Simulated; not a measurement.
Antifluorite Li₂Te was calculated with BLYP (PAW).

Settings: plane-wave cutoff 520 eV, 10×10×10 k mesh, Fermi–Dirac smearing 0.01 eV, scalar-relativistic PAW data made under PBE.

The cell is scaled about its equilibrium volume:

```tsv
V (Å³/atom)	P (GPa)	direct gap at Γ (eV)	smallest gap on the k mesh (eV)
22.590	1.66	3.458	2.741
23.071	1.05	3.373	2.763
23.552	0.50	3.291	2.784
24.032	0.00	3.212	2.803
24.513	-0.45	3.137	2.820
24.994	-0.86	3.064	2.836
25.474	-1.24	2.995	2.850
```

The fundamental gap (2.80 eV at the equilibrium volume, with added k points) lies elsewhere than Γ–Γ.

Spin–orbit coupling is not included; with these elements it can move the gap by several tenths of an eV or more.

The program is an electronic-structure code.
